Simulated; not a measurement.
# BeI₂ (Ibam, No. 72)

These are PBEsol (PAW) values and carry that method's errors.

Numerical settings: plane-wave cutoff 500 eV, 10×10×10 k mesh, gaussian smearing 0.02 eV, scalar-relativistic PAW data made under PBE.

Cell: relaxed at this level.

```json
{
 "equilibrium_volume_per_atom": "35.22 Å³/atom",
 "band_gap": "3.89 eV (on the SCF k mesh)"
}
```

Note: the cell has widely spaced layers and the level no dispersion term, so their spacing and the moduli can rest on weak binding.

Spin–orbit coupling is not included; with these elements it can move the gap by several tenths of an eV or more.

The computed numbers hold no vibrational or temperature effects.

Computing time: about 26 core-minutes (a rough figure).
